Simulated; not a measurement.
Take GaS in the beta-GaS type structure (space group P6_3/mmc, No. 194; a = 3.5344 Å, c = 15.0412 Å; layered, stacked along the Cartesian z axis) as the base.

One thing is altered: every Ga is replaced by Ge, then cell and atoms are relaxed.

Levels (PAW, earlier PAW set): PBEsol-D3(BJ) (420 eV, no spin-orbit coupling); HSE06 (420 eV, no spin-orbit coupling).

The geometry is relaxed with PBEsol-D3(BJ).

- PBEsol-D3(BJ) lowest conduction level above the VBM at special points = K 0.70 eV; M 0.74 eV; H 0.85 eV; Γ 1.78 eV

With HSE06 at the same geometry, the lowest conduction level above the VBM at special points becomes K 1.41 eV; M 1.44 eV; H 1.57 eV; Γ 2.74 eV (PBEsol-D3(BJ): K 0.70 eV; M 0.74 eV; H 0.85 eV; Γ 1.78 eV).

Single points use the geometry relaxed with PBEsol-D3(BJ). The hybrid gap comes from the SCF mesh plus the semilocal run's edge points and a few special points and is an upper bound. The levels and masses belong to the bands next to the band gap. Whether these cells are dynamically stable was not tested. As relaxed here, GeS is a hypothetical phase, not in the database extracts checked. GeS changed shape or symmetry markedly on relaxing and may have left the parent's structure type.
